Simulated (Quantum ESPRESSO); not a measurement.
**Short convergence ladders for Ni (Fm-3m, 1 atom in the cell)**

```
Ni
1.0
    0.00000     1.75472     1.75472
    1.75472     0.00000     1.75472
    1.75472     1.75472     0.00000
Ni
1
Cartesian
  0.00000   0.00000   0.00000
```
Moments meant for the start (each program seeds them in its own way; μB, in the order of the atoms Ni): 1.0.

Base method: PBE, SSSP 1.1.2 efficiency (PBE) pseudopotentials (plane waves; Quantum ESPRESSO 7.5).

Base settings: ecutwfc = 50 Ry; ecutrho = 400 Ry; occupations = smearing; smearing = gaussian; degauss = 0.0073499 Ry; nspin = 2; potentials = {Ni: ni_pbe_v1.4.uspp.F.UPF}; K_POINTS = automatic 6 6 6 0 0 0; conv_thr = 1e-09 Ry; mixing_beta = 0.3.

The count of work is k-points × plane waves × bands × iterations; it is no time. 

**The cutoff for other potential files**

Level: DFT, PBE, plane waves, PSlibrary ultrasoft (PBE) pseudopotentials.

In this ladder: pseudopotentials = {Ni: Ni.pbe-n-rrkjus_psl.1.0.0.UPF}. Moved along: ecutrho.

The second cell is the first with its lattice scaled by 0.98.

The mesh stays at the base's, so the ladder's end is converged at best in this setting alone.

Only quantities that move along the ladder and can be compared are tabulated.

```tsv
ecutwfc	free energy less the last step's (meV/atom)	energy of the compressed cell less the first (meV/atom)	pressure (GPa)	net moment (μB/atom)	count of work / last
22 Ry	3405.08	45.53	-268.76	0.320	0.15
28 Ry	316.03	23.65	-35.99	0.640	0.15
35 Ry	66.98	34.79	1.45	0.640	0.21
42 Ry	50.46	33.96	-0.50	0.640	0.28
50 Ry	14.30	34.55	0.24	0.640	0.36
60 Ry	5.61	34.18	1.57	0.640	0.47
75 Ry	2.12	34.15	1.23	0.640	0.66
100 Ry	0.00	34.08	1.55	0.640	1.0
```

State of the free energy at the end of the ladder: still drifting one way, by 5.6 meV/atom over the last two steps, so the last step is no safe reference.

Coarsest ecutwfc that holds the net moment within 0.02 μB/atom of the last step, with all finer ones: 28 Ry, at 0.15 of the last step's count of work; the step before is off by 0.32 μB/atom.

Coarsest ecutwfc that holds the energy of the compressed cell less the first within 2 meV/atom of the last step, with all finer ones: 35 Ry, at 0.21 of the last step's count of work; the step before is off by 10 meV/atom.

At the lowest cutoff the pressure lies 270 GPa under the last step's, the usual sign of Pulay stress in an incomplete plane-wave basis.

**The relaxed cell against the cutoff**

In this ladder: calculation = vc-relax; tprnfor = default; tstress = default. Moved along: ecutrho.

The mesh stays at the base's, so the ladder's end is converged at best in this setting alone.

Only quantities that move along the ladder and can be compared are tabulated.

The magnetic state is not the same in all runs (site moments differ, or a search went on to a lower state), so steps between rows are not convergence errors alone.

```csv
ecutwfc,relaxed volume (Å³/atom)
25 Ry,7.499
30 Ry,8.760
35 Ry,9.879
42 Ry,10.717
50 Ry,10.833
60 Ry,10.832
75 Ry,10.829
100 Ry,10.837
```

Coarsest ecutwfc that holds the relaxed volume within 0.054 Å³/atom of the last step, with all finer ones: 50 Ry; the step before is off by 0.12 Å³/atom.

At the lowest cutoff the cell relaxes to a volume 31 % smaller than at the highest.

On the base run: the starting cell has typed, rounded lattice constants, without a prior relaxation at this level. Its lattice was rescaled by up to half a per cent. With one magnetic atom in the cell only a parallel order is possible. Without a gap this mesh is coarse (it stands for a supercell whose shortest vector is 15 Å).
